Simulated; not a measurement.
Consider Mo vacancy in MoP (P-6m2), neutral cell. Calculation: PBE, PAW (plane waves to 420 eV).

Settings: 54 host sites, the relaxed PBE lattice, a 2×2×2 k-point mesh shifted by half a step along c, smearing 0.10 eV, spin-restricted, no image-charge correction. Energies are static. Forms of the defect that were not tried may lie lower.

Barriers: single points on a 3×3×3 k-point mesh shifted by half a step along c at the bands' geometries (they differ from the bands' own by up to 0.15 eV, and are uncertain by about as much).

The step: one Mo atom jumps into the vacancy from a nearby Mo site. Atoms about the jump, Cartesian Å from the middle of the jump, before and after:

| atom | x0 | y0 | z0 | x1 | y1 | z1 |
|---|---|---|---|---|---|---|
| Mo1 | -0.81 | 1.41 | 0.00 | 0.81 | -1.41 | 0.00 |
| P2 | 0.80 | 0.41 | 1.59 | 0.76 | 0.49 | 1.59 |
| P3 | 0.80 | 0.41 | -1.59 | 0.76 | 0.49 | -1.59 |
| P4 | -2.43 | 0.45 | 1.58 | -2.40 | 0.49 | 1.59 |
| P5 | -2.43 | 0.45 | -1.58 | -2.40 | 0.49 | -1.59 |
| Mo6 | -2.45 | -1.42 | 0.00 | -2.46 | -1.41 | 0.00 |
| P7 | -0.77 | -2.32 | 1.59 | -0.82 | -2.33 | 1.58 |
| P8 | -0.77 | -2.32 | -1.59 | -0.82 | -2.33 | -1.58 |

Question: Where do these atoms stand at the saddle point, and how high is it?

Answer: 
| atom | x | y | z |
|---|---|---|---|
| Mo1 | -0.50 | 0.16 | 0.01 |
| P2 | 0.99 | 0.47 | 1.74 |
| P3 | 0.98 | 0.47 | -1.74 |
| P4 | -2.47 | 0.45 | 1.57 |
| P5 | -2.47 | 0.44 | -1.58 |
| Mo6 | -2.60 | -1.47 | 0.00 |
| P7 | -0.78 | -2.26 | 1.51 |
| P8 | -0.78 | -2.26 | -1.52 |
It lies 3.67 eV above the start and 3.67 eV above the end. The saddle point's order was not checked, and it lies on a symmetry element of the cell, where a band can be held.
